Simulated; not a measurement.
Start of a relaxation of (BeTe)4/(MgS)5 zinc blende (111) superlattice on Si (MgS held in this type, which need not be the stable form):

```yaml
crystal:
  lattice:
    - [3.86787, 0.00000, 0.00000]
    - [-1.93394, 3.34968, 0.00000]
    - [0.00000, 0.00000, 30.29761]
  atoms:
    - { symbol: Be, position: [0.00000, 0.00000, 0.00000] }
    - { symbol: Te, position: [0.00000, 0.00000, 0.08279] }
    - { symbol: Be, position: [0.33333, 0.66667, 0.11039] }
    - { symbol: Te, position: [0.33333, 0.66667, 0.19318] }
    - { symbol: Be, position: [0.66667, 0.33333, 0.22078] }
    - { symbol: Te, position: [0.66667, 0.33333, 0.30358] }
    - { symbol: Be, position: [0.00000, 0.00000, 0.33117] }
    - { symbol: Te, position: [0.00000, 0.00000, 0.41397] }
    - { symbol: Mg, position: [0.33333, 0.66667, 0.44173] }
    - { symbol: S, position: [0.33333, 0.66667, 0.52549] }
    - { symbol: Mg, position: [0.66667, 0.33333, 0.55341] }
    - { symbol: S, position: [0.66667, 0.33333, 0.63718] }
    - { symbol: Mg, position: [0.00000, 0.00000, 0.66510] }
    - { symbol: S, position: [0.00000, 0.00000, 0.74887] }
    - { symbol: Mg, position: [0.33333, 0.66667, 0.77679] }
    - { symbol: S, position: [0.33333, 0.66667, 0.86055] }
    - { symbol: Mg, position: [0.66667, 0.33333, 0.88848] }
    - { symbol: S, position: [0.66667, 0.33333, 0.97224] }
```

Level of theory: PBE (plane waves to 420 eV, PAW). Scalar-relativistic, without spin–orbit coupling. Its k-point mesh 9×9×1, Fermi–Dirac width 0.01 eV.

Held fixed: cell quantities a, b, angles; free forces relaxed under 0.02 eV/Å.

Task: What does it relax into, and how much energy is released?

Result: The energy falls by 1.362 eV, and the end has space group P3m1, which the start had and the run cannot lower.

```yaml
crystal:
  lattice:
    - [3.86787, 0.00000, 0.00000]
    - [-1.93394, 3.34968, 0.00000]
    - [0.00000, 0.00000, 30.38681]
  atoms:
    - { symbol: Be, position: [0.00000, 0.00000, 0.99625] }
    - { symbol: Te, position: [0.00000, 0.00000, 0.07659] }
    - { symbol: Be, position: [0.33333, 0.66667, 0.10530] }
    - { symbol: Te, position: [0.33333, 0.66667, 0.18545] }
    - { symbol: Be, position: [0.66667, 0.33333, 0.21421] }
    - { symbol: Te, position: [0.66667, 0.33333, 0.29438] }
    - { symbol: Be, position: [0.00000, 0.00000, 0.32276] }
    - { symbol: Te, position: [0.00000, 0.00000, 0.40242] }
    - { symbol: Mg, position: [0.33333, 0.66667, 0.44958] }
    - { symbol: S, position: [0.33333, 0.66667, 0.53023] }
    - { symbol: Mg, position: [0.66667, 0.33333, 0.56089] }
    - { symbol: S, position: [0.66667, 0.33333, 0.64163] }
    - { symbol: Mg, position: [0.00000, 0.00000, 0.67238] }
    - { symbol: S, position: [0.00000, 0.00000, 0.75312] }
    - { symbol: Mg, position: [0.33333, 0.66667, 0.78386] }
    - { symbol: S, position: [0.33333, 0.66667, 0.86460] }
    - { symbol: Mg, position: [0.66667, 0.33333, 0.89534] }
    - { symbol: S, position: [0.66667, 0.33333, 0.97672] }
```
